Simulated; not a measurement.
**FeS2: x(Cd) = 0.75, 12 atoms, C2/m**

Base system: FeS2 (space group Pnnm, No. 58; a = 4.3675 Å, b = 5.3331 Å, c = 3.3444 Å; non-magnetic).

The other end (x = 1) is CdS2 (space group Pnnm, No. 58; a hypothetical phase, not in the database extracts checked): 21.20 Å³/atom, gap 0.60 eV; this end may not be an ambient phase.

One thing is altered: a fraction x = 0.75 of the Fe sites is given to Cd, ordered in a cell of 12 atoms (starting symmetry C2/m) and fully relaxed.

The values are results of PBEsol, PAW, 420 eV (spin-orbit coupling left out), not measurements. Settings: 8×8×7 k-points, 0.05 eV Fermi–Dirac smearing, for the changed cell.

| quantity | base | changed | shift |
|---|---|---|---|
| volume per atom | 12.98 Å³ | 18.68 Å³ | +5.70 Å³ |
| density | 5.11 g/cm³ | 4.81 g/cm³ | -0.30 g/cm³ |
| shortest interatomic distance | 2.192 Å | 2.090 Å | -0.102 Å |
| band gap | 0.92 eV | zero | – |
| mixing energy (to 0.01 eV only: unlike meshes or grids) (against an end that may be hypothetical) | – | +0.11 eV/atom | – |
| deviation of the volume from the linear (Vegard-type) interpolation | – | -2.4 % | – |

Each cell is one ordered arrangement of few atoms, which overstates ordering effects compared with a random alloy. Stability against distortions was not tested. Seeded moments were not kept for x(Cd) = 0.75, 12 atoms, C2/m and the base. The final runs are not spin-polarised. A zero or small gap of Cd3FeS8 can be the functional's error rather than a property of the material.
